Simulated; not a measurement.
Take GaP in the zinc blende structure (space group F-43m, No. 216) as the base.

GaP is modelled in the cubic space group F-43m (No. 216), the zinc blende structure, Pearson symbol cF8. Lattice parameters: a = 5.451 Å, b = 5.451 Å, c = 5.451 Å, α = 90.00°, β = 90.00°, γ = 90.00°. P on 4c is surrounded by 4 Ga at 2.361 Å (tetrahedral). Ga on 4a has 4 P at 2.361 Å (tetrahedral). (Neighbours: up to the widest gap in distance over summed covalent radii, below 1.35, at either atom; cation-cation and far metal-metal contacts left out.)
(The calculation used a cell of 2 atoms; values per cell refer to that cell.)

The other end (x = 1) is InP in the zinc blende structure (space group F-43m, No. 216): 25.76 Å³/atom, gap 1.03 eV.

All numbers come from DFT with r2SCAN, PAW potentials and a 500 eV plane-wave cutoff, no spin-orbit coupling.

For the base:

| Property | Value |
|---|---|
| Shortest interatomic distance | 2.361 Å |
| Valence-band top at Γ | 0.00, 0.00, 0.00 eV |

Modification: a fraction x = 0.5 of the Ga sites is given to In, ordered in a cell of 4 atoms (starting symmetry P-4m2) and fully relaxed.

Starting cell:

```
InGaP2
1.0
    0.00000    -2.84411    -2.84411
    0.00000    -2.84411     2.84411
   -5.68821     0.00000     0.00000
P Ga In
2 1 1
Direct
  0.50000   0.00000   0.25000
  0.00000   0.50000   0.75000
  0.00000   0.00000   0.00000
  0.50000   0.50000   0.50000
```

Task: Predict the new shortest interatomic distance.

Result: The shortest interatomic distance goes up by 0.030 Å to 2.391 Å.

Task: How does this affect the mixing energy?

Result: The mixing energy amounts to +29 meV/atom.

Task: Predict the new valence-band top at Γ.

Result: The valence-band top at Γ (three highest levels, from the VBM) goes from 0.00, 0.00, 0.00 eV to 0.00, 0.00, -0.19 eV.

These are small ordered cells, not random alloys; other orderings at the same x differ. Whether these cells are dynamically stable was not tested.
